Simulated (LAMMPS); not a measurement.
Simulation of CeO2 (fluorite) with 16 % of Ce sites Gd, with oxygen vacancies for neutrality, 748 atoms, at 1200 K and 0 GPa, heated as the crystal.

Model: classical MD, Buckingham potential of Lewis and Catlow, J. Phys. C 18, 1149 (1985), first set, used with rigid ions (no shells), PPPM sums, short-range terms cut at 10 Å, modified for these runs by an r^-4 repulsive force inside the short-range force's maximum; code LAMMPS.

Problem. Estimate the state found, the enthalpy per atom (kinetic energy included, zero at separated ions at rest), the coordination number of O by Ce, the coordination number of O by Gd for this model.

Solution. state found: Ce and Gd in place on the crystal's sites, with O diffusing among its sites (about 45 % of O moved within 100 ps); enthalpy per atom: -32.8614 ± 0.0006 eV/atom; coordination number of O by Ce: 3.37 (counted to 3.50 Å); coordination number of O by Gd: 0.63 (counted to 3.62 Å).

Caution: the potential ionic pair potential lewis1985a is fitted to static crystal properties with a polarisable anion, which is rigid here. Caution: the random arrangement on this lattice is imposed, and need not be a phase that exists in equilibrium.
